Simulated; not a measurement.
## Pressure series in Rh

Consider Rh in the fcc (Cu type) structure (space group Fm-3m, No. 225; a = 3.830 Å).

Cell and atoms are relaxed at each pressure.

Method: PBE, no SOC, earlier PAW set.

Notes on the quantities. enthalpy: H = E + PV relative to the base's energy.

```json
[
 {"variant": "base", "enthalpy": "–", "shortest interatomic distance": "2.708 Å", "density": "12.16 g/cm³"},
 {"variant": "pressure −2 GPa", "enthalpy": "-0.18 eV/atom", "shortest interatomic distance": "___", "density": "12.07 g/cm³"},
 {"variant": "pressure −1 GPa", "enthalpy": "-0.09 eV/atom", "shortest interatomic distance": "2.712 Å", "density": "12.12 g/cm³"},
 {"variant": "pressure 3 GPa", "enthalpy": "+0.26 eV/atom", "shortest interatomic distance": "2.698 Å", "density": "12.30 g/cm³"},
 {"variant": "pressure 7 GPa", "enthalpy": "+0.61 eV/atom", "shortest interatomic distance": "___", "density": "12.48 g/cm³"},
 {"variant": "pressure 15 GPa", "enthalpy": "+1.28 eV/atom", "shortest interatomic distance": "2.663 Å", "density": "12.80 g/cm³"},
 {"variant": "pressure 30 GPa", "enthalpy": "+2.50 eV/atom", "shortest interatomic distance": "___", "density": "13.34 g/cm³"},
 {"variant": "pressure 50 GPa", "enthalpy": "+4.07 eV/atom", "shortest interatomic distance": "2.588 Å", "density": "13.95 g/cm³"},
 {"variant": "pressure 75 GPa", "enthalpy": "+5.93 eV/atom", "shortest interatomic distance": "2.548 Å", "density": "14.61 g/cm³"},
 {"variant": "pressure 100 GPa", "enthalpy": "+7.72 eV/atom", "shortest interatomic distance": "2.516 Å", "density": "15.18 g/cm³"}
]
```

Complete the table.


- pressure −2 GPa, shortest interatomic distance: 2.716 Å
- pressure 7 GPa, shortest interatomic distance: 2.685 Å
- pressure 30 GPa, shortest interatomic distance: 2.627 Å

Load acts through the strain it causes; cell and atoms are relaxed under it. No phonon test of stability was made. Competing high-pressure phases were not computed. All final runs are without spin polarisation.
